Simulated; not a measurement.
Functionals compared on H on the 1x1 (101) (indexed on the two-atom tetragonal cell) surface of TiAl (cut with top plane Al + Ti), one in a 2x1 cell, started at the site 'hollow Al-Ti-Ti over Al at depth 2.4 Å', in the program (plane waves, PAW). The structure was relaxed with PBE; the other rows are single points on it, each with its references at the same level. Cutoff 420 eV (500 eV for r2SCAN).

Slab: 17 atoms, 7.1 Å thick at the start under the adsorbate (thin: gaps and levels are the slab's own); k 5x6x1, smearing 0.1 eV, dipole-corrected; 8 atoms held, the rest relaxed; held to the start's symmetry, so lower structures may exist; no spin, no spin-orbit, no U, no dispersion correction. At the end it is bonded to Al + 2 Ti. In PBE this state lies 0.09 eV over the lowest of the starts that converged ('hollow Al-Ti-Ti over Al at depth 4.7 Å'). These notes are the PBE run's. Adsorption energies are against ½ H2(g). A negative adsorption energy means that the adsorbate is more stable on the surface than in its reference.

```csv
functional,adsorption energy (eV),work function of the top face (eV),change of the work function (eV),rough cost of the single point
PBE,-0.82,4.26,-0.04,–
RPBE,-0.69,4.15,-0.04,around 50 core-seconds (rough)
r2SCAN,-0.92,4.30,-0.07,roughly 100 core-seconds
```

The program is a quantum-chemistry and plane-wave code.
